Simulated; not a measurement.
**Zr under a change: tensor shear ε_xz = +2.00 %**

Start from Zr in the hcp (Mg type) structure (space group P6_3/mmc, No. 194; a = 3.182 Å, c = 5.124 Å; relaxed with 0.1 eV smearing). Axes: x lies along a and z along c of the hexagonal cell.

The change: a pure shear with ε_xz = ε_zx = 0.0200, atoms relaxed at fixed cell.

Level of theory: PBEsol (PAW, no SOC). k-mesh 21×21×11 (Γ-centred); smearing 0.1 eV (Fermi–Dirac).

* **Volume per atom**: 22.46 Å³ (base 22.47 Å³)
* **Space group**: C2/c (No. 15) (base P6_3/mmc (No. 194))
* **Shortest interatomic distance**: 3.103 Å (base 3.153 Å)
* **Energy relative to the base (free energy F)**: +2.5 meV/atom
* **Band gap**: zero (base zero)
* **Stress (xx, yy, zz, yz, xz, xy; compression positive)**: (0.0, -0.1, 0.0, 0.0, -0.9, 0.0) GPa

Final structure:

```
CELL_PARAMETERS angstrom
      3.18249     0.00000     0.06365
     -1.59125     2.75612    -0.03182
      0.10247     0.00000     5.12352
ATOMIC_POSITIONS crystal
  Zr 0.66602 0.33203 0.75000
  Zr 0.33398 0.66797 0.25000
```

Cost of the whole job for the changed cell (relaxation, final SCF and bands): very roughly 2.5 core-minutes.

The cells carry an imposed strain or load. Stability against distortions was not tested. All final runs are without spin polarisation.
